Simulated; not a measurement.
## Worked example: self-consistent single point of a sheet of CdI₂ (3 atoms in the cell) in the unnamed code

Method of the run: LDA (PW92), PAW files made with PBE (plane waves; the unnamed code).

This input was run:

Unnamed-code input:
```yaml
# CdI2
crystal:
  lattice:
    - [4.26968000, 0.00000000, 0.00000000]
    - [-2.13484000, 3.69765200, 0.00000000]
    - [0.00000000, 0.00000000, 17.44735600]
  atoms:
    - { symbol: Cd, position: [0.00000000, 0.00000000, 0.50000000] }
    - { symbol: I, position: [0.33333300, 0.66666700, 0.59879300] }
    - { symbol: I, position: [0.66666700, 0.33333300, 0.40120700] }
kpoints:
  mp_grid:
    grid: [6, 6, 1]
hamiltonian:
  xc: lda
  pseudopotentials:
    paw: { folder: ./paw }
    kind: paw
scf:
  occupations:
    method: cold
    width: 0.1 eV
output:
  forces: true
  eigenvalues: true
  stress: true
```

Output, abridged:

```
WARN the atoms were moved onto the symmetric positions of the space group found under crystal.symmetry.tolerance 1.0e-5 (fractional …
WARN basis.ecutwfc = 420 eV, the default
WARN dft: RAYON_NUM_THREADS=1 ignored (pool sized by the plan → 1); use --threads N
Pseudopotentials: kind: paw
Pseudopotential: Cd, paw, valence charge 20
Pseudopotential: I, paw, valence charge 17
Crystal: 3 atoms, lattice volume = 275.455 Å³
Basis set: ecut = 420 eV, 5369 PW (Γ)
Bands: 33, of which v1, the nominal top of the filled ones, is band 27 counted from 1 (26 counted from 0)
Symmetry: 12 space group operations
Space group: P-3m1 (ITA 164), of the structure as read, at distance tolerance 6.5e-5 Å
k-points: 7 of 36
PAW frozen core: Cd, regenerated for the run's functional, and the local potential with it
PAW frozen core: I, regenerated for the run's functional, and the local potential with it
Initial density: superposition of atomic densities (neutral atoms: chi_scale 0, normalization atom)
Initial wavefunctions: pseudopotential atomic-orbital guess
Eigensolver: davidson
Functional: x = slater, c = lda
iter 1 solved again at ethr=2.18e-3 eV; its pass at ethr=3.10e-3 eV (dr2=1.18e0 eV) is discarded
SCF iter   1: F=—  HF=-22831.625264 eV  |F-HF|=—  |Δ(HF+E_count)|=         —  Δρ=1.24e-2  dr2=1.11e0  ethr=2.18e-3  ⟨swp⟩=1.0  Hψ=1477  notcnv=0
all-band conjugate gradients solve this SCF's bands
preconditioner: auto → Resta (q_TF=auto, 2.079 Å⁻¹)
SCF iter   2: F=—  HF=-22831.289999 eV  |F-HF|=—  |Δ(HF+E_count)|=   3.35e-1  S|Δr|=    0.00e0  Δρ=5.92e-3  dr2=8.46e-2  ethr=2.05e-3  ⟨swp⟩=3.6  Hψ=437  notcnv=0  defer=2
SCF iter   3: F=—  HF=-22831.260698 eV  |F-HF|=—  |Δ(HF+E_count)|=   2.93e-2  S|Δr|=    0.00e0  Δρ=2.24e-3  dr2=1.43e-2  ethr=1.57e-4  ⟨swp⟩=2.0  Hψ=385  notcnv=0  defer=7
SCF iter   4: F=—  HF=-22831.256649 eV  |F-HF|=—  |Δ(HF+E_count)|=   4.05e-3  S|Δr|=    0.00e0  Δρ=5.08e-4  dr2=4.34e-4  ethr=2.65e-5  ⟨swp⟩=2.0  Hψ=280  notcnv=0  defer=9
SCF iter   5: F=—  HF=-22831.256680 eV  |F-HF|=—  |Δ(HF+E_count)|=   3.10e-5  S|Δr|=    0.00e0  Δρ=8.43e-5  dr2=1.36e-5  ethr=8.04e-7  ⟨swp⟩=2.0  Hψ=309  notcnv=0  defer=9
SCF iter   6: F=—  HF=-22831.256547 eV  |F-HF|=—  |Δ(HF+E_count)|=   1.33e-4  S|Δr|=    0.00e0  Δρ=1.77e-5  dr2=7.17e-7  ethr=2.51e-8  ⟨swp⟩=2.3  Hψ=399  notcnv=0  defer=9
SCF iter   7: F=-22831.256547 eV  HF=-22831.256547 eV  |F-HF|=1.20e-8  |Δ(HF+E_count)|=   1.85e-7  S|Δr|=    0.00e0  Δρ=3.39e-6  dr2=2.85e-8  ethr=1.85e-10  ⟨swp⟩=13.1  Hψ=1302  notcnv=0
SCF 1 converged in 7 iterations: F = -22831.256547 eV  dr2 = 2.85e-8
SCF converged after 7 iterations
Stability not checked (fill_not_monotonic)
Free energy (F): -22831.256547 eV
Harris-Foulkes:  -22831.256547 eV  (|F-HF|=1.20e-8)
Internal energy: -22831.256547 eV  (E = F + TS)
E sigma→0 (E₀):  -22831.256547 eV
Fermi energy:    -0.457251 eV
Step filling:    the computed levels leave a gap of 2.3098 eV = 23.1 smearing widths
--- Per-component energies (eV) ---
  E_band       = -1677.398647
  E_kinetic    = 759.404429
  E_local      = -32335.904206  (includes V_loc(G=0)·N_el)
  E_nonlocal   = 370.397631
  E_hartree    = 15584.054051
  E_xc         = -369.342762
  E_vxc        = -416.971780  (∫ρ·V_xc dr)
  E_paw        = -13217.871216  (= ΣΔE_a)
  E_vpaw       = -1222.417231  (= ΣTr[D̂ρ^β])
  E_aug_tail   = -0.004621  (compensation charges beyond the density's cutoff)
  E_ewald      = 6375.681196
  E_core_change = 2.328950  (= ΣΔE_core)
  E_smearing   = 0.000000  (= −TS)
  E_closure    = 0.000000  (closes the sum)
  Σ components = -22831.256547   (vs F -22831.256547, Δ=0.00e0)
--- Forces (eV/Å), atoms counted from 1 ---
  atom   1  Cd     0.00000000     0.00000000     0.00000000
  atom   2  I      0.00000000     0.00000000    -0.40892535
  atom   3  I      0.00000000    -0.00000000     0.40892535
  max |Σ_I F_I| component: 5.55e-17 eV/Å
--- Stress (GPa, compression-positive) ---
       -0.998467       0.000000       0.000000
        0.000000      -0.998467       0.000000
        0.000000       0.000000      -0.819905
  P = ⅓ Tr σ = -0.9389 GPa (-9.389 kbar)
  The stress holds the Pulay correction. Without it, at fixed plane waves, as pw.x and ABINIT print it: P = -0.9484 GPa
--- Band table (eV; the first three rows and the last of 7) ---
  k-point 0: bands = ["-102.8551", "-63.9987", "-63.9987", "-63.9932", "-45.3345", "-45.3345", "-45.3345", "-45.3345", "-45.3194", "-45.3194", "-45.3191", "-45.3191", "-45.3133", "-45.3132", "-13.6525", "-13.1726", "-9.1590", "-9.1590", "-9.0425", [...]
  k-point 1: bands = ["-102.8551", "-63.9988", "-63.9987", "-63.9932", "-45.3345", "-45.3345", "-45.3344", "-45.3344", "-45.3194", "-45.3194", "-45.3192", "-45.3191", "-45.3132", "-45.3131", "-13.5320", "-13.1405", "-9.1412", "-9.1069", "-9.0172", [...]
  k-point 2: bands = ["-102.8551", "-63.9989", "-63.9988", "-63.9932", "-45.3345", "-45.3344", "-45.3341", "-45.3341", "-45.3195", "-45.3194", "-45.3193", "-45.3191", "-45.3130", "-45.3130", "-13.2641", "-13.0791", "-9.1235", "-9.0517", "-8.9701", [...]
  k-point 6: bands = ["-102.8551", "-63.9989", "-63.9989", "-63.9932", "-45.3342", "-45.3342", "-45.3342", "-45.3341", "-45.3196", "-45.3194", "-45.3194", "-45.3192", "-45.3129", "-45.3129", "-13.0381", "-13.0381", "-9.0036", "-9.0036", "-8.9419", [...]
```

The run converged in 7 iterations.

The starting cell was generated: these elements placed on a structure prototype, without a prior relaxation; it need not be a known phase or ordering of this composition. Its lattice was rescaled in the plane by a random factor within 2.5 % of one. Spin-orbit coupling is off.
